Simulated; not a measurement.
End structure of the (110) surface of ScAl3 in its 1x1 cell (cut with top plane Al + Sc, bottom plane 2 Al), outermost plane spacing 1.45 Å in the ideal cut:

```xyz
16
Lattice="4.1062 0.0000 0.0000 0.0000 5.8071 0.0000 0.0000 0.0000 26.5000" Properties=species:S:1:pos:R:3 pbc="T T T"
Al     2.0531     1.4094     8.2294
Al     2.0531     4.3977     8.2294
Al     0.0000     0.0000     9.3976
Sc     0.0000     2.9035     9.6450
Al     2.0531     4.3753    11.0509
Al     2.0531     1.4317    11.0509
Al     0.0000     2.9035    12.5021
Sc     0.0000     0.0000    12.5118
Al     2.0531     1.4374    13.9970
Al     2.0531     4.3696    13.9970
Al     0.0000     0.0000    15.4390
Sc     0.0000     2.9035    15.3831
Al     2.0531     4.3442    16.9480
Al     2.0531     1.4629    16.9480
Al     0.0000     2.9035    18.3438
Sc     0.0000     0.0000    18.3270
```

Set-up: 16 atoms, Al12Sc4, 10.2 Å thick at the start (thin: gaps and levels are the slab's own); mesh 9x7x1; 0.1 eV smearing; dipole correction on; single point; on the structure that PBE left under its start's symmetry; no spin, no spin-orbit, no U.

**Question.** Predict the work function of the top face from r2SCAN, at the PBE geometry run with an electronic-structure code.

**Answer.** 3.59 eV

**Question.** What is the computed surface energy (mean of two unlike faces) (r2SCAN, at the PBE geometry)?

**Answer.** 1.55 J/m^2
